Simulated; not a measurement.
Cell of (GaN)2/(InN)2 wurtzite (10-10) superlattice on GaN, relaxed at this level with a, b, angles of the cell held:

```
CELL_PARAMETERS angstrom
      3.21813     0.00000     0.00000
      0.00000     5.24372     0.00000
      0.00000     0.00000    12.33043
ATOMIC_POSITIONS crystal
  Ga 0.00000 0.99456 0.99901
  N  0.00000 0.36801 0.00625
  Ga 0.50000 0.49493 0.07971
  N  0.50000 0.86980 0.07443
  Ga 0.50000 0.99493 0.22499
  N  0.50000 0.36980 0.23027
  Ga 0.00000 0.49456 0.30570
  N  0.00000 0.86801 0.29845
  In 0.00000 0.99079 0.46550
  N  0.00000 0.39830 0.45785
  In 0.50000 0.48969 0.56475
  N  0.50000 0.89791 0.57130
  In 0.50000 0.98969 0.73996
  N  0.50000 0.39791 0.73341
  In 0.00000 0.49079 0.83921
  N  0.00000 0.89830 0.84686
```

All values below come from PBE (plane waves to 420 eV, PAW). Scalar-relativistic, without spin–orbit coupling. Its k-point mesh 10×6×3, Fermi–Dirac width 0.01 eV.

Give the plane-averaged electrostatic potential energy of an electron along the normal (the smooth PAW potential), about its mean over the cell.


```
z (Å) | V (eV)
    0.000 | ######## -1.61
    0.274 | #### -2.78
    0.411 | #### -3.06
    0.685 | #### -2.81
    0.822 | ###### -2.36
    1.096 | ########## -0.81
    1.233 | ############## 0.50
    1.507 | ###################### 3.50
    1.644 | ########################## 4.66
    1.918 | ############################ 5.48
    2.055 | ########################### 5.02
    2.329 | #################### 2.67
    2.466 | ################ 1.13
    2.740 | ######## -1.39
    2.877 | ###### -2.12
    3.151 | #### -2.99
    3.288 | ### -3.09
    3.562 | ##### -2.53
    3.699 | ####### -1.94
    3.973 | ############# 0.19
    4.110 | ################# 1.69
    4.384 | ######################### 4.47
    4.521 | ############################ 5.33
    4.795 | ############################# 5.61
    4.932 | ########################## 4.62
    5.206 | ############## 0.73
    5.343 | ######## -1.37
    5.617 | # -4.02
    5.754 |  -4.27
    6.028 | ### -3.16
    6.165 | ##### -2.48
    6.439 | ###### -2.17
    6.576 | #### -2.75
    6.850 | # -4.11
    6.987 |  -4.29
    7.261 | ##### -2.56
    7.398 | ########## -0.70
    7.672 | ####################### 3.56
    7.809 | ########################### 5.12
    8.083 | ############################## 6.10
    8.220 | ############################ 5.56
    8.494 | ################### 2.39
    8.631 | ############# 0.20
    8.905 | ### -3.35
    9.042 |  -4.16
    9.316 | # -3.77
    9.453 | #### -3.04
    9.727 | ####### -2.02
    9.864 | ###### -2.24
   10.138 | ## -3.59
   10.275 |  -4.17
   10.549 | ## -3.55
   10.686 | ###### -2.15
   10.960 | ################## 2.00
   11.097 | ######################## 3.97
   11.371 | ############################# 5.80
   11.508 | ############################ 5.58
   11.782 | ####################### 3.78
   11.919 | ################### 2.34
   12.193 | ########### -0.57
```
